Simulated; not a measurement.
Start of a relaxation of Co, three planes-slab on fcc Pt, six planes-slab (a run towards one local minimum of the spacing) (facing atoms over hollows or bridges; layers strained to one cell; started ferromagnetic):

```yaml
crystal:
  lattice:
    - [2.72452, 0.00000, 0.00000]
    - [-1.36226, 2.35950, 0.00000]
    - [0.00000, 0.00000, 35.59900]
  atoms:
    - { symbol: Pt, position: [0.33333, 0.66667, 0.25282] }
    - { symbol: Pt, position: [0.66667, 0.33333, 0.31658] }
    - { symbol: Pt, position: [0.00000, 0.00000, 0.38034] }
    - { symbol: Pt, position: [0.33333, 0.66667, 0.44410] }
    - { symbol: Pt, position: [0.66667, 0.33333, 0.50787] }
    - { symbol: Pt, position: [0.00000, 0.00000, 0.57163] }
    - { symbol: Co, position: [0.33333, 0.66667, 0.63483], spin: 1.7 }
    - { symbol: Co, position: [0.66667, 0.33333, 0.69101], spin: 1.7 }
    - { symbol: Co, position: [0.33333, 0.66667, 0.74720], spin: 1.7 }
```

These are PBE+D3(BJ) (plane waves to 420 eV, PAW) values and carry that method's errors. Scalar-relativistic, without spin–orbit coupling. Its k-point mesh 18×18×1, Fermi–Dirac width 0.05 eV. A dipole correction is on.

Held fixed: the whole cell; x and y of atoms 8, 9 are held; free forces relaxed under 0.012 eV/Å.

Q: What does it relax into, and how much energy is released?

A: The energy falls by 0.325 eV, and the end has space group P3m1, which the start had and the run cannot lower; the largest move of an atom within the cell is 0.258 Å (Co9).

```yaml
crystal:
  lattice:
    - [2.72452, 0.00000, 0.00000]
    - [-1.36226, 2.35950, 0.00000]
    - [0.00000, 0.00000, 35.59900]
  atoms:
    - { symbol: Pt, position: [0.33333, 0.66667, 0.24936] }
    - { symbol: Pt, position: [0.66667, 0.33333, 0.31558] }
    - { symbol: Pt, position: [0.00000, 0.00000, 0.38081] }
    - { symbol: Pt, position: [0.33333, 0.66667, 0.44601] }
    - { symbol: Pt, position: [0.66667, 0.33333, 0.51158] }
    - { symbol: Pt, position: [0.00000, 0.00000, 0.57781] }
    - { symbol: Co, position: [0.33333, 0.66667, 0.63613], spin: 1.7 }
    - { symbol: Co, position: [0.66667, 0.33333, 0.68916], spin: 1.7 }
    - { symbol: Co, position: [0.33333, 0.66667, 0.73994], spin: 1.7 }
```
